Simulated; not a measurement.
Consider a periodic stack without vacuum, rock-salt TaN (1 1 0) on zinc-blende InP (1 1 0) (film strained to the substrate, faces as cut): substrate slab In8P8, film N12Ta12, surface cells [[0, -1], [1, -1]] and [[1, 0], [1, 2]], film strained by -4.6 and -4.6 %, faces InP/InP and NTa/NTa as cut (like faces can put a slab off its formula). Its start:

```
In2Ta3N3P2
1.0
    4.21436     0.00000     0.00199
    4.21436     5.96000     0.04720
    0.01322     0.70912    28.19633
In P N Ta
8 8 12 12
Direct
  0.69784   0.06212   0.11633
  0.73925   0.56665   0.05993
  0.75376   0.99589   0.27089
  0.74817   0.50695   0.19979
  0.77742   0.97798   0.42088
  0.76756   0.48390   0.34828
  0.87662   0.92222   0.56161
  0.78650   0.47537   0.49704
  0.48902   0.32048   0.03456
  0.44781   0.81207   0.12989
  0.49202   0.26285   0.19675
  0.50355   0.74644   0.27350
  0.51716   0.23484   0.34613
  0.52786   0.72855   0.42207
  0.53999   0.22169   0.49583
  0.64046   0.65808   0.58593
  0.91970   0.90247   0.66867
  0.42540   0.39542   0.66691
  0.67771   0.64237   0.71838
  0.18098   0.14049   0.71987
  0.41887   0.37949   0.78319
  0.91666   0.88063   0.78241
  0.22054   0.12004   0.83749
  0.72114   0.62038   0.83865
  0.96772   0.85580   0.90146
  0.46241   0.36114   0.90181
  0.72071   0.60291   0.95213
  0.22644   0.09695   0.95423
  0.17982   0.63859   0.71959
  0.67672   0.14359   0.71991
  0.43318   0.89073   0.65944
  0.91080   0.41225   0.66007
  0.72519   0.11798   0.84171
  0.22234   0.62075   0.84139
  0.91419   0.38312   0.77926
  0.41724   0.87841   0.77897
  0.24033   0.58383   0.96178
  0.71819   0.10585   0.95956
  0.46273   0.86189   0.90106
  0.97005   0.35479   0.90143
```

The start was prepared with a machine-learned potential, and the result is one local minimum, with the in-plane cell held and forces under 0.04 eV/Å; the film can end far from its bulk form.

Method: PBE (plane waves to 420 eV, PAW). Scalar-relativistic, without spin–orbit coupling; the runs are not spin-polarised; PBE gaps are too small against experiment. Its k-point mesh 8×5×1, Fermi–Dirac width 0.05 eV.

**Question.** Predict the relaxed interface.

**Answer.** 
- interface area: 25.1 Å²
- period: 27.79 Å
- gaps between the outermost planes at the two interfaces: 1.87 and 1.87 Å
- In–Ta contacts across the interfaces within 1.22 times the sum of covalent radii: 10, mean 3.34 Å
- P–Ta contacts across the interfaces within 1.22 times the sum of covalent radii: 4, mean 2.43 Å
- In–N contacts across the interfaces within 1.22 times the sum of covalent radii: 3, mean 2.52 Å
- estimate of the barrier: withheld, since the Fermi level falls at or inside a band of the host, which a slab this thin can't settle
